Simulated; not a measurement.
# Response to strain in MgB2

Start from MgB₂ (space group P6/mmm, No. 191; relaxed with 0.1 eV smearing).

```xyz
3
Lattice="3.0687 0.0000 0.0000 -1.5343 2.6576 0.0000 0.0000 0.0000 3.5118" Properties=species:S:1:pos:R:3 pbc="T T T"
Mg     0.0000     0.0000     0.0000
B      0.0000     1.7717     1.7559
B      1.5343     0.8859     1.7559
```

Cartesian axes are those of the cell as printed.

Strains are applied to the cell and any free atomic positions relax; under biaxial strain the out-of-plane vector relaxes too; under stress the whole cell relaxes.

All numbers come from r2SCAN/PAW, scalar-relativistic without spin-orbit coupling.

Notes on the quantities. pressure: mean of the normal stresses, compression positive.

| change | pressure | space group | shortest interatomic distance |
|---|---|---|---|
| base | 0.0 GPa | P6/mmm (No. 191) | 1.772 Å |
| biaxial strain +0.42 %, plane normal [001], relaxed out of plane | -1.4 GPa | P6/mmm (No. 191) | 1.779 Å |
| biaxial strain +4.22 %, plane normal [001], relaxed out of plane | -11.6 GPa | P6/mmm (No. 191) | 1.846 Å |
| biaxial strain +4.84 %, plane normal [001], relaxed out of plane | -13.0 GPa | P6/mmm (No. 191) | 1.857 Å |
| isotropic strain −5.37 % | 35.0 GPa | P6/mmm (No. 191) | 1.677 Å |
| isotropic strain −1.45 % | (withheld) | P6/mmm (No. 191) | 1.746 Å |
| isotropic strain +1.84 % | -7.8 GPa | P6/mmm (No. 191) | 1.804 Å |
| isotropic strain +4.79 % | -17.1 GPa | P6/mmm (No. 191) | 1.857 Å |
| uniaxial strain ε_xx = −1.09 % | 2.0 GPa | Cmmm (No. 65) | 1.760 Å |
| uniaxial stress, 5 GPa compression along z | – | P6/mmm (No. 191) | 1.774 Å |

**Question.** What belongs in the blanks?

**Answer.** 
- isotropic strain −1.45 %, pressure: 7.4 GPa

Beyond what the load breaks, stability against distortions was not tested. The final runs are not spin-polarised.
